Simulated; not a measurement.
The parent structure is ZrC in the rock salt structure (space group Fm-3m, No. 225; a = 4.7088 Å; relaxed with 0.1 eV smearing). Axes: x, y, z lie along the cube axes.

Structures relaxed with PBE (PAW, spin-orbit coupling left out).

Base:

Simulated powder pattern, Cu Kα1, λ = 1.54056 Å (kinematic, ideal powder, no thermal factors, no anomalous dispersion; the 8 strongest lines at most, above 2 %, up to 2θ = 90°):

```json
[
 {"2θ (°)": "32.92", "I/Imax (%)": "100", "hkl": "(111)"},
 {"2θ (°)": "38.19", "I/Imax (%)": "79", "hkl": "(200)"},
 {"2θ (°)": "55.12", "I/Imax (%)": "52", "hkl": "(220)"},
 {"2θ (°)": "65.71", "I/Imax (%)": "42", "hkl": "(311)"},
 {"2θ (°)": "69.04", "I/Imax (%)": "17", "hkl": "(222)"},
 {"2θ (°)": "81.74", "I/Imax (%)": "8.1", "hkl": "(400)"}
]
```

After one change:

Simulated powder pattern, Cu Kα1, λ = 1.54056 Å (kinematic, ideal powder, no thermal factors, no anomalous dispersion; the 8 strongest lines at most, above 2 %, up to 2θ = 90°):

```csv
2θ (°),I/Imax (%)
33.27,100
38.19,54
39.42,25
55.12,18
56.05,34
65.92,29
67.60,13
69.86,17
```

### Question
Which of these changes matches the shifts?
A) uniaxial strain ε_zz = −3.00 %
B) uniaxial strain ε_zz = −2.00 %
C) uniaxial strain ε_zz = +1.00 %
D) uniaxial strain ε_zz = +2.00 %

### Answer
A, uniaxial strain ε_zz = −3.00 %. Its volume per atom is 12.66 Å³ against 13.05 Å³, and its space group is I4/mmm (No. 139).

Stability against distortions was not tested. The final runs are not spin-polarised.
